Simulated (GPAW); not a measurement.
GPAW run on CsCl (Pm-3m, 2 atoms in the cell): self-consistent single point.

Level of theory: LDA (Perdew-Wang 92), GPAW PAW datasets LDA (gpaw-data 1.0.1) (plane waves; GPAW).

```
CsCl
1.0
    4.11594     0.00000     0.00000
    0.00000     4.11594     0.00000
    0.00000     0.00000     4.11594
Cs Cl
1 1
Direct
  0.00000   0.00000   0.00000
  0.50000   0.50000   0.50000
```

Reference input (self-consistent single point, DFT PBE, plane waves, GPAW PAW datasets PBE (gpaw-data 1.0.1)): mode = pw; ecut = 550 eV; xc = PBE; kpts = 4 4 4; mesh shift (steps) = 0 0 0; occupations.name = fermi-dirac; occupations.width = 0.01 eV; nbands = -8; convergence.forces = 0.001 eV/Å; convergence.bands = -6; symmetry.symmorphic = false; symmetry.tolerance = 0.0005. This run's input differs from it in these lines:

```diff
@@ -13,3 +13,3 @@
 calc = GPAW(mode=PW(550),
-            xc='PBE',
+            xc='LDA',
             kpts={'size': (4, 4, 4), 'gamma': True},
```

Its files differ too (potentials: GPAW PAW datasets LDA (gpaw-data 1.0.1)).

Output (repeated stretches shortened):

```
     iter     time        total  log10-change:
                         energy   eigst   dens  force
iter:   1 --:--:--    -7.659152   +1.13
iter:   2 --:--:--    -7.583551   -0.32  -1.22
iter:   3 --:--:--    -7.271087   -0.50  -1.26
iter:   4 --:--:--    -7.271297   -1.63  -1.56
iter:   5 --:--:--    -7.242424   -2.55  -1.60
iter:   6 --:--:--    -7.240035   -3.28  -2.15
iter:   7 --:--:--    -7.239820c  -3.90  -2.24
iter:   8 --:--:--    -7.239593c  -4.74  -2.75
iter:   9 --:--:--    -7.239553c  -5.41  -2.98
iter:  10 --:--:--    -7.239542c  -5.72  -2.94
iter:  11 --:--:--    -7.239540c  -6.01  -3.39
iter:  12 --:--:--    -7.239540c  -7.39  -4.26c
iter:  13 --:--:--    -7.239540c  -8.41c -4.27c
iter:  14 --:--:--    -7.239540c  -8.26c -4.29c -19.92c
Converged after 14 iterations.

Dipole moment: (-0.000004, -0.000004, -0.000004) |e|*Ang

Energy contributions relative to reference atoms: (reference = -224153.394899)

Kinetic:         +3.779068
Potential:       -3.644260
External:        +0.000000
XC:              -7.368445
Entropy (-ST):   -0.000000
Local:           -0.005903
SIC:             +0.000000
--------------------------
Free energy:     -7.239540
Extrapolated:    -7.239540

Showing only first 2 kpts
 Kpt  Band  Eigenvalues  Occupancy
  0     6      2.09247    2.00000
  0     7      2.09247    2.00000
  0     8      6.96035    0.00000
  0     9      7.22126    0.00000

  1     6      1.96913    2.00000
  1     7      1.96913    2.00000
  1     8      7.63284    0.00000
  1     9      8.19997    0.00000

Fermi level: 4.01966

Gap: 4.868 eV
Transition (v -> c):
  (s=0, k=0, n=7, [0.00, 0.00, 0.00]) -> (s=0, k=0, n=8, [0.00, 0.00, 0.00])
No difference between direct/indirect transitions
Energy (eV): -7.23954

Forces in eV/Ang:
  0 Cs   -0.00000   -0.00000   -0.00000
  1 Cl    0.00000    0.00000    0.00000

Stress tensor:
     0.012677     0.000000     0.000000
     0.000000     0.012677     0.000000
     0.000000     0.000000     0.012677
Stress (GPa, Voigt): [2.0311 2.0311 2.0311 0.     0.     0.    ]
```

The run converged in 14 iterations. GPAW prints stress with tension positive. Against the reference run the pressure goes from 1.10 to -2.03 GPa and the gap on the mesh goes from 5.294 to 4.868 eV.

The starting cell comes from a database of computed structures (which also holds hypothetical and non-ambient phases and stackings), without a prior relaxation at this level. Its lattice was rescaled by a random factor within 2.5 % of one.
